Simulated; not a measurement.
Run on HfBrN (Pmmn crystal, lowered to Pmm2 by the displacement of one Hf atom; 6 atoms in the cell): relaxation of the atoms.

Computed with LDA (PW92), default PAW files made with PBE (plane waves).

The change in words: one atom moved by 0.15 angstrom; relax: default → atoms; relax.f_tol: default → 0.005 eV/Å. Reference geometry:
```xyz
6
Lattice="3.5760 0.0000 0.0000 0.0000 4.1246 0.0000 0.0000 0.0000 8.9497" Properties=species:S:1:pos:R:3 pbc="T T T"
Hf     1.7880     0.0000     0.8600
Hf     0.0000     2.0623     8.0897
Br     1.7880     2.0623     6.0062
Br     0.0000     0.0000     2.9435
N      1.7880     2.0623     0.3047
N      0.0000     0.0000     8.6450
```

Reference input (self-consistent single point, DFT, LDA (PW92), plane waves, default PAW files made with PBE): basis.ecutwfc = 420 eV; kpoints.mp_grid.grid = 7 6 3; hamiltonian.xc = lda; hamiltonian.pseudopotentials = {kind: paw} (the program's default PAW files); scf.occupations.method = fermi_dirac; scf.occupations.width = 0.01 eV. This run's input differs from it in these lines:

```diff
@@ -7,3 +7,3 @@
   atoms:
-    - { symbol: Hf, position_ang: [1.788015, 0.000000, 0.859976] }
+    - { symbol: Hf, position_ang: [1.788015, 0.000000, 1.009973] }
     - { symbol: Hf, position_ang: [0.000000, 2.062275, 8.089720] }
@@ -26,2 +26,4 @@
     width: 0.01
+relax:
+  f_tol: 0.005
 output:
```

The program printed (abridged):

```
   [... SCF lines of the steps left out ...]
relax step   1: F+E_penalty+E_count = -37099.13118782 eV  Δ(F+E_penalty+E_count) = +0.000e0 eV  max|allowed force component| = 3.774e0 eV/Å  Δτ_max = 0.0000 Å  (7 SCF iters, dr2 threshold 6.25e-7 eV, accepted)
relax step   2: F+E_penalty+E_count = -37099.42841277 eV  Δ(F+E_penalty+E_count) = -2.972e-1 eV  max|allowed force component| = 1.179e0 eV/Å  Δτ_max = 0.1948 Å  (7 SCF iters, dr2 threshold 1.00e-4 eV, accepted)
relax step   3: F+E_penalty+E_count = -37099.47592134 eV  Δ(F+E_penalty+E_count) = -4.751e-2 eV  max|allowed force component| = 7.103e-2 eV/Å  Δτ_max = 0.0482 Å  (5 SCF iters, dr2 threshold 8.68e-5 eV, accepted)
relax step   4: F+E_penalty+E_count = -37099.47653653 eV  Δ(F+E_penalty+E_count) = -6.152e-4 eV  max|allowed force component| = 2.910e-2 eV/Å  Δτ_max = 0.0073 Å  (6 SCF iters, dr2 threshold 3.15e-7 eV, accepted)
relax step   5: F+E_penalty+E_count = -37099.47660900 eV  Δ(F+E_penalty+E_count) = -7.246e-5 eV  max|allowed force component| = 2.925e-3 eV/Å  Δτ_max = 0.0027 Å  (5 SCF iters, dr2 threshold 5.29e-8 eV, accepted)
relax step   6: F+E_penalty+E_count = -37099.47660901 eV  Δ(F+E_penalty+E_count) = -7.523e-9 eV  max|allowed force component| = 2.929e-3 eV/Å  Δτ_max = 0.0000 Å  (2 SCF iters, accepted)
the relaxation is at rest under the 4 symmetry operations that the run kept from its start: a minimum is not shown …
Stability not checked: this state was not tested for a lower state beside it, because too few of the mixer's solves of this state at the end of the SCF gave a …
Free energy (F): -37099.476609 eV
Internal energy: -37099.476609 eV  (E = F + TS)
E sigma→0 (E₀):  -37099.476609 eV
Fermi energy:    8.565094 eV
--- Forces (eV/Å), atoms counted from 1 ---
  atom   1  Hf     0.00000000     0.00000000    -0.00252598
  atom   2  Hf    -0.00000000     0.00000000     0.00069963
   [... lines left out ...]
    - { symbol: Hf, position: [2.6415497166156605e-18, 0.49999999999999983, 0.9102480038897766] }
    - { symbol: Br, position: [0.49999999999999994, 0.49999999999999983, 0.6819840176122794] }
    - { symbol: Br, position: [-2.2027365452087593e-18, 0.0, 0.3236049435679844] }
    - { symbol: N, position: [0.49999999999999994, 0.49999999999999983, 0.03646135521675205] }
    - { symbol: N, position: [1.3202433378586345e-18, 0.0, 0.9691177271480464] }
```

The run converged. 

Summary of the result:
- Free energy E − TS (on the zero of these files): -37099.4766 eV
- Top of the valence band (on the code's own zero): 7.65 eV
- Gap on the k-point mesh: 1.84 eV
- Pressure: -2.70 GPa
- Largest force (vector length): 0.003 eV/Å
- Relaxation steps: 6

The starting cell comes from a database of computed structures (which also holds hypothetical and non-ambient phases and stackings), without a prior relaxation at this level. Its lattice was rescaled by up to half a per cent. For this run, on top of that: one atom moved by 0.15 angstrom. Spin-orbit coupling is off. The relaxation keeps the symmetry of its start, so its end need not be a minimum. The program's pressure includes its estimate of the finite-basis (Pulay) stress.

Cost on one core of a shared machine: roughly 50 s.

Keys are those of the program.
